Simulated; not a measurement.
A periodic model of molten Si₂₄Ge₂₄: The frame is taken from the liquid, at a set temperature of 1700 K (mean kinetic temperature of the stretch 1571 K), run with the CHGNet potential and a short-range wall. The volume is set by the preparation, not predicted. It is a model cell: composition and starting density were chosen by hand, and all elements were melted together. Levels lie close to the Fermi energy in this frame, and no moments were tried. The stretch lasted under a few ps.

```
CELL_PARAMETERS angstrom
     10.21287     0.00000     0.00000
      0.00000    10.21287     0.00000
      0.00000     0.00000    10.21287
ATOMIC_POSITIONS crystal
  Si 0.48463 0.34681 0.62135
  Si 0.16641 0.49824 0.20161
  Si 0.92895 0.90184 0.37756
  Si 0.80091 0.34830 0.58871
  Si 0.40106 0.97051 0.07375
  Si 0.81184 0.17304 0.05933
  Si 0.24207 0.32047 0.51413
  Si 0.74960 0.36024 0.86453
  Si 0.32914 0.82873 0.71268
  Si 0.31534 0.59839 0.57524
  Si 0.38049 0.54521 0.03509
  Si 0.85569 0.09766 0.29135
  Si 0.57514 0.12138 0.19047
  Si 0.12696 0.38737 0.02177
  Si 0.32770 0.10958 0.23569
  Si 0.79494 0.69887 0.04025
  Si 0.81821 0.85041 0.72262
  Si 0.45073 0.19635 0.81583
  Si 0.18886 0.08285 0.46872
  Si 0.29540 0.43882 0.83084
  Si 0.90494 0.40468 0.03752
  Si 0.81718 0.16665 0.76595
  Si 0.32545 0.07043 0.64502
  Si 0.76172 0.34403 0.22846
  Ge 0.98099 0.61707 0.28108
  Ge 0.01338 0.32098 0.82330
  Ge 0.81778 0.62287 0.62056
  Ge 0.59879 0.23934 0.43333
  Ge 0.13992 0.92730 0.09644
  Ge 0.08203 0.16432 0.19516
  Ge 0.39392 0.91585 0.42042
  Ge 0.23551 0.19733 0.90837
  Ge 0.48776 0.61292 0.35100
  Ge 0.91857 0.01571 0.59674
  Ge 0.76197 0.70036 0.30069
  Ge 0.62778 0.50855 0.15172
  Ge 0.95309 0.37499 0.40746
  Ge 0.62533 0.00358 0.47257
  Ge 0.45583 0.29565 0.02131
  Ge 0.12159 0.83773 0.62584
  Ge 0.36468 0.34131 0.29373
  Ge 0.57986 0.91522 0.73456
  Ge 0.38366 0.75215 0.93881
  Ge 0.94384 0.82535 0.91212
  Ge 0.20814 0.72256 0.24987
  Ge 0.63978 0.70007 0.86581
  Ge 0.62242 0.87510 0.15208
  Ge 0.57825 0.56795 0.58781
```

Calculation: PBE, scalar-relativistic without spin-orbit coupling (plane waves to 420 eV, PAW). Sampling: one k-point at (1/4, 1/4, 1/4); Fermi-Dirac width 0.1 eV; no spin polarisation. One k-point is coarse where levels lie close to the Fermi energy, as here: forces can move by some tenths of an eV/Å on a denser mesh.

What static pressure (without the ions' kinetic part) does the frame have on this sampling and cutoff?

-1.01 GPa

Predict the force on each atom.


```tsv
atom	Fx	Fy	Fz
Si1	-0.77	-0.23	0.04
Si2	1.63	-0.39	0.54
Si3	0.03	-0.48	0.30
Si4	-0.46	-0.11	0.76
Si5	0.17	-0.72	-0.87
Si6	-0.48	-0.35	0.24
Si7	0.39	0.22	-0.03
Si8	-0.50	0.72	0.16
Si9	1.89	-0.25	0.38
Si10	0.49	-0.10	0.50
Si11	-0.31	-0.78	0.43
Si12	-0.13	0.94	-0.64
Si13	0.70	0.25	-0.40
Si14	1.19	-0.90	-0.73
Si15	-0.77	-0.07	1.09
Si16	0.05	-0.55	1.10
Si17	-0.36	-0.64	0.14
Si18	1.18	-0.64	-2.23
Si19	-0.54	0.03	-0.96
Si20	0.06	0.25	-0.03
Si21	-1.36	0.50	0.26
Si22	0.06	-0.23	-0.34
Si23	0.87	-0.58	0.87
Si24	1.01	-1.52	1.05
Ge25	0.21	-0.22	0.29
Ge26	-0.27	-0.15	-1.67
Ge27	0.01	-0.41	-0.06
Ge28	0.19	0.61	-0.11
Ge29	0.04	-0.04	-0.12
Ge30	0.09	-0.11	0.27
Ge31	-0.57	0.04	-0.08
Ge32	-1.27	-0.66	0.41
Ge33	-0.38	0.20	0.13
Ge34	0.62	0.48	-0.58
Ge35	-1.00	0.55	0.48
Ge36	-1.22	1.18	-0.93
Ge37	0.16	-0.27	-0.54
Ge38	0.39	-0.69	0.09
Ge39	0.67	0.43	1.47
Ge40	-1.24	0.15	-0.83
Ge41	0.03	0.82	0.41
Ge42	-0.75	1.19	-0.03
Ge43	0.20	1.13	-0.49
Ge44	1.07	0.26	0.47
Ge45	0.65	1.15	0.27
Ge46	-0.87	-0.33	-0.76
Ge47	-0.11	0.24	0.15
Ge48	-0.70	0.08	0.15
```
(forces in eV/Å)
